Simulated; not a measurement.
Checking a run of the unnamed code on the (101) slab of FeS (cut from a parent of space group no. 129; 16 atoms in the cell). The aim is a self-consistent single point with DFT, PBE, plane waves, default PAW files.

Cell that was meant: a = 3.5924 Å, b = 6.3766 Å, c = 23.1834 Å, α = 90.00°, β = 90.00°, γ = 90.00°.

Part of the input:

Unnamed-code input:
```yaml
    - { symbol: S, position: [0.00000000, 0.19003400, 0.64288200] }
    - { symbol: S, position: [0.50000000, 0.71447100, 0.64746800] }
basis:
  ecutwfc: 65.0
kpoints:
  mp_grid: { grid: [6, 4, 1] }
hamiltonian:
  xc: pbe
  pseudopotentials: { kind: paw }
scf:
  occupations: { method: gaussian, width: 0.1 }
output:
  forces: true
  eigenvalues: true
```

The program printed (abridged):

```
   [... lines left out ...]
Symmetry: 2 space group operations
Space group: Pm (ITA 6), of the structure as read, at distance tolerance 8.1e-5 Å
k-points: 12 of 24 (time reversal used)
Initial density: superposition of atomic densities (neutral atoms: chi_scale 0, normalization atom), corrected by the library's trained network
Initial wavefunctions: pseudopotential atomic-orbital guess
Eigensolver: davidson
Functional: x = pbe(κ = 0.804, μ = 0.2195149727645171), c = pbe(β = 0.06672455060314922)
SCF iter   1: F=—  HF=-40690.067519 eV  |F-HF|=—  |Δ(HF+E_count)|=         —  Δρ=1.12e0  dr2=9.41e3  ethr=1.77e-3  ⟨swp⟩=12.1  Hψ=7419  notcnv=0
all-band conjugate gradients solve this SCF's bands
preconditioner: auto → LDOS
SCF iter   2: F=—  HF=-36320.770153 eV  |F-HF|=—  |Δ(HF+E_count)|=    4.37e3  Δρ=1.91e-1  dr2=8.54e2  ethr=1.77e-3  ⟨swp⟩=25.4  Hψ=16104  notcnv=0  defer=116
   [... lines left out ...]
SCF iter  14: F=—  HF=-36147.017815 eV  |F-HF|=—  |Δ(HF+E_count)|=   2.45e-5  Δρ=3.91e-5  dr2=1.14e-5  ethr=1.02e-8  ⟨swp⟩=2.4  Hψ=1892  notcnv=0  defer=103
SCF iter  15: F=—  HF=-36147.017812 eV  |F-HF|=—  |Δ(HF+E_count)|=   2.88e-6  Δρ=8.53e-6  dr2=7.44e-7  ethr=6.47e-9  ⟨swp⟩=2.0  Hψ=1806  notcnv=0  defer=103
SCF iter  16: F=-36147.017811 eV  HF=-36147.017812 eV  |F-HF|=2.17e-8  |Δ(HF+E_count)|=   1.58e-7  Δρ=2.01e-6  dr2=4.23e-8  ethr=5.68e-11  ⟨swp⟩=27.7  Hψ=11728  notcnv=0
SCF 1 converged in 16 iterations: F = -36147.017811 eV  dr2 = 4.23e-8
Free energy (F): -36147.017811 eV
Internal energy: -36146.959841 eV  (E = F + TS)
E sigma→0 (E₀):  -36146.988826 eV
Entropy (-TS):   -0.057971 eV (-3.623 meV/atom)
Fermi energy:    5.889270 eV
--- Forces (eV/Å), atoms counted from 1 ---
  atom   1  Fe     0.00000000    -2.45403618     1.05334380
  atom   2  Fe     0.00000000    -0.00178956    12.14485046
  atom   3  Fe     0.00000000     0.69345093    -0.46835219
  atom   4  Fe     0.00000000    -0.99506032     1.34609576
  atom   5  Fe     0.00000000    -1.10460204    -1.35160862
  atom   6  Fe     0.00000000    -0.36046477     0.06114941
  atom   7  Fe     0.00000000     9.18695516   -12.10170418
   [... lines left out ...]
  atom  16  S      0.00000000    -8.59082024    -4.95566989
--- Stress (GPa, compression-positive) ---
      -80.728539       0.000000       0.000000
        0.000000     -26.306964      24.246371
        0.000000      24.246371     -41.231975
  P = ⅓ Tr σ = -49.4225 GPa (-494.225 kbar)
  The stress holds the Pulay correction. Without it, at fixed plane waves, as pw.x and ABINIT print it: P = -1683.1580 GPa
```

Is anything amiss in this input, and did it matter?

The run is not sound. The fault is the plane-wave cutoff: the bare number is read in eV, and 65 eV is far too low for these potentials. Far below the cutoff that the potentials were made for, the basis cannot represent the orbitals near the nuclei, and energies, forces and above all the stress go wrong. To fix it, restore the cutoff that the potentials need and check convergence. The run converged in 16 iterations without an error; against the sound input the free energy rises by 432 eV/atom and the largest force goes from 2.388 to 15.19 eV/Å.

The sound input it was made from differs as follows (other fixes are possible):
```diff
-  ecutwfc: 65.0
+  ecutwfc: 420.0 eV
```

With that input, the run converged in 15 iterations: free energy E − TS (on the zero of these files) -43061.7853 eV; Fermi level (on the code's own zero) 2.58 eV; pressure averaged over the cell with its vacuum -1.94 GPa; largest force (vector length) 2.388 eV/Å (DFT, PBE, plane waves, default PAW files).

On the sound input: the starting cell comes from a database of computed structures (which also holds hypothetical and non-ambient phases and stackings), without a prior relaxation at this level. The slab is cut from that crystal, and its faces are unrelaxed. Spin polarisation is off, so a magnetic state, if there is one, cannot be reached. The two faces of this cut differ, and no dipole correction was used. Forces in this geometry exceed 1 eV/Å.
